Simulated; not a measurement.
The starting structures come from a database of crystals and need not be the phases stable at ambient conditions.

 Where the default PAW files enter, the runs use the earlier of the program's two default sets.

Crystal: BN (R3m, not sure to be the ambient phase, 2 atoms a cell, 9.0 Å³ an atom); both levels run on this one cell.

Complex bands along the normal of (001) by the program (plane waves, PAW, no spin-orbit coupling). r2SCAN gives a gap of 4.67 eV and a slowest mid-gap decay of 0.412 1/Å.

Problem. What does PBE give on the same cell, and what does that do to the current through 2 nm?

Solution. Gap 4.16 eV, κ = 0.411 1/Å. The mid-gap transmission through 2 nm changes by exp(2 × 20 × (0.412 − 0.411)) = a factor of 1.0 against r2SCAN.

The program is a quantum-chemistry and plane-wave code.
